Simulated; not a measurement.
Starting structure for Ti on the 1x1 (110) surface of bcc W, one in a 2x2 cell, started at the site 'bridge W-W (span 3.2 Å)'.

```
CELL_PARAMETERS angstrom
      5.51535     0.00000     0.00000
     -1.83845     5.19992     0.00000
      0.00000     0.00000    26.00000
ATOMIC_POSITIONS crystal
  W  0.25000 0.25000 0.37289
  W  0.25000 0.75000 0.37289
  W  0.75000 0.25000 0.37289
  W  0.75000 0.75000 0.37289
  W  0.00000 0.00000 0.45653
  W  0.00000 0.50000 0.45653
  W  0.50000 0.00000 0.45653
  W  0.50000 0.50000 0.45653
  W  0.25000 0.25000 0.54347
  W  0.25000 0.75000 0.54347
  W  0.75000 0.25000 0.54347
  W  0.75000 0.75000 0.54347
  W  0.00000 0.00000 0.62711
  W  0.00000 0.50000 0.62711
  W  0.50000 0.00000 0.62711
  W  0.50000 0.50000 0.62711
  Ti 0.25000 0.25000 0.73865
```

Computed with PBE (plane waves to 420 eV, PAW).

Set-up: 17 atoms, 6.6 Å thick at the start under the adsorbate (thin: gaps and levels are the slab's own); mesh 6x6x1; 0.1 eV smearing; dipole correction on; 8 atoms held, the rest relaxed; start symmetry kept, larger cells not searched; spin-polarised, no spin-orbit, no U, no dispersion correction. Held atoms (counted from 1): 1, 2, 3, 4, 5, 6, 7, 8.

Q: Which atoms move most when this structure relaxes, how far, and what energy is gained?

A: the energy falls by 2.24 eV. The run ends with a moment of 1.2 μB a cell. At the end it is bonded to 4 W. In PBE it is, or lies within 0.03 eV of, the lowest of the starts that converged. Moves over a fifth of the largest (Å, atoms counted from 1):

```tsv
atom	Δx	Δy	Δz
Ti17	0.00	0.00	-0.92
```

Path of the relaxation:

| step | E − E_final (eV) | largest force component (eV/Å) |
|---|---|---|
| 1 | 2.239 | 2.576 |
| 2 | 1.557 | 2.907 |
| 3 | 0.938 | 2.861 |
| 4 | 0.382 | 2.128 |
| 6 | 0.083 | 1.394 |
| 7 | 0.001 | 0.061 |
| 8 | 0.001 | 0.062 |
| 9 | 0.000 | 0.016 |
